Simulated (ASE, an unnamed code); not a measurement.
A thermal frame of CoSi2, cell Co32Si64, first heated far above this temperature, then brought to it, below the measured melting point of 1599 K (tabulated, unchecked) (supercooled) [in the CHGNet run: it was liquid; mean temperature 1480 K (target 1440 K); density 4.47 g/cm³, volume +11 % from the start crystal's], from MD with the machine-learned potential CHGNet 0.3.0 in ASE at 1440 K. Calculation: PBE (plane waves, PAW; the unnamed code).

```
Item                                               Value
-----------------  -------------------------------------
plane-wave cutoff                                 420 eV
k-points                      one point, (1/4, 1/4, 1/4)
Fermi-Dirac width                               0.124 eV
spin               not polarised; no spin-orbit coupling
```

A check of the k-sampling: on the last frame of the same run a denser mesh moved the PBE forces by 0.040 eV/Å rms, the static pressure by -0.01 GPa and the free energy by 0 meV/atom.

```xyz
96
Lattice="11.1021 0.0000 0.0000 0.0000 11.1021 0.0000 0.0000 0.0000 11.1021" Properties=species:S:1:pos:R:3 pbc="T T T"
Co    -0.2204    -0.1203     0.6928
Si     1.6824     5.3054     5.3557
Si     0.6983     0.8536     4.5102
Co    -0.1331     3.3157     2.9038
Si     0.8568     1.0796     2.3462
Si     1.8450     4.5282     2.9453
Co     3.1831     0.8935     3.5351
Si     4.8796     3.7931    -0.4876
Si     4.6689     1.3084     1.8455
Co     2.3622     0.8446    -0.1665
Si     2.6444     2.7371     4.2826
Si     4.7595     5.5185     2.3434
Co     2.2220     0.5274     6.4086
Si     2.2470     3.4303    11.0510
Si    -1.5916     2.1788    11.3810
Co    -1.7476     2.2265     6.4835
Si     0.5668     2.0471     7.1789
Si     2.8933     4.6503     8.5676
Co     3.2963    -0.4414     8.8081
Si     5.0880     3.6534     6.8663
Si     3.0290     1.8753     8.1023
Co     2.3333     3.4485     6.6190
Si     7.1661     4.8010    12.6017
Si     1.7430     6.7263    11.0570
Co     0.9692     4.9668    -1.0873
Si     1.5698     8.3049     3.2900
Si     2.4010     7.6348     5.4058
Co     0.2717    10.0368     3.0221
Si     0.1279     6.3981     3.8712
Si     0.1898     8.6656     0.8418
Co     2.7113     5.2170     1.0172
Si     3.2269    10.2325     1.7000
Si     3.1320     7.5671     1.6765
Co     4.8668     8.7026     1.2856
Si     5.1222     8.9459     5.2820
Si     3.8570    10.6306     4.9355
Co    -1.2931     5.2151     5.8844
Si     3.7655     9.2813    10.5245
Si     1.2308    10.1278    10.4177
Co    -0.6461     8.9749     7.4026
Si     1.2130    10.0547     7.4819
Si     5.2541    10.0457     8.5335
Co     1.6980     8.3777     8.9368
Si     7.7362     8.6959     7.2022
Si     3.1658     7.2984     7.8234
Co     3.1260     9.1221     6.7513
Si     5.1479     6.6240     9.4714
Si     4.4765    12.2396    10.2091
Co     8.1925     0.5205     0.4185
Si     5.6847     5.5630     5.2842
Si     5.5278     3.6702     4.1803
Co     5.8176     3.1414     1.8755
Si     7.2875     1.3583     2.8620
Si     8.3990     7.8913     1.9127
Co     8.3774     3.0955     2.0679
Si     9.8279     6.8750     0.3049
Si    10.6194     4.3708     0.8721
Co     8.0069     0.7677    -2.3175
Si     8.1874     4.2022     4.0865
Si     8.8558     6.8111     4.3659
Co     4.7071     0.7701     7.1318
Si     7.2782     4.7831     9.7610
Si     6.9932     2.4459    10.9439
Co     5.7732     2.7004     8.8476
Si     5.0838     1.4521     4.7574
Si     7.6924     3.0521     7.7955
Co     8.9408    -1.4401     5.5645
Si    11.1175     3.3047     5.1297
Si     8.3342     0.6392     4.7707
Co     7.0591     2.6102     5.6804
Si    10.6385     4.4738     8.1431
Si    11.0999     6.8838     8.8620
Co     5.6337     5.8733     0.2823
Si     7.5224     9.8765     3.9127
Si     5.7068     7.3623     6.9801
Co     7.0409     6.2079     3.5342
Si     5.5669     7.7220     3.0035
Si     7.0663    10.4514    -1.2281
Co     9.2253     5.7015     2.1818
Si     9.8665    10.9276    -1.3859
Si     6.3964    10.4686     1.3419
Co     8.5990     9.0809    -0.1161
Si     9.2059     9.9882     2.0003
Si     9.7299    12.9166     3.6454
Co     3.6836     5.6190     6.4823
Si     9.7063    11.1588     7.1855
Si     6.8631     7.7214    11.3362
Co     7.1935     6.9283     8.7836
Si     7.7989     5.8436     7.0522
Si     6.7190    11.5852     7.1441
Co     9.3223     5.5957     9.6453
Si    11.0025     9.8388     5.2699
Si    10.8375     6.9254     6.4475
Co     6.9978     7.8592     5.2296
Si     9.1747     8.1752     9.0760
Si    11.5763    12.9476    10.1975
```

### Question
Give the forces on atoms 6, 25, 34, 54, 62, 75 (eV/Å), the static pressure (no kinetic part).

### Answer

```json
[
 {"atom": "Si6", "Fx Fy Fz": "-0.288 -0.148 -0.700"},
 {"atom": "Co25", "Fx Fy Fz": "-1.055 -0.367 -0.045"},
 {"atom": "Co34", "Fx Fy Fz": "0.942 1.208 -2.175"},
 {"atom": "Si54", "Fx Fy Fz": "-0.329 -1.857 1.646"},
 {"atom": "Si62", "Fx Fy Fz": "-0.899 -0.547 -0.107"},
 {"atom": "Si75", "Fx Fy Fz": "-1.434 -0.840 1.409"}
]
```
* **static pressure (no kinetic part)**: 0.21 GPa
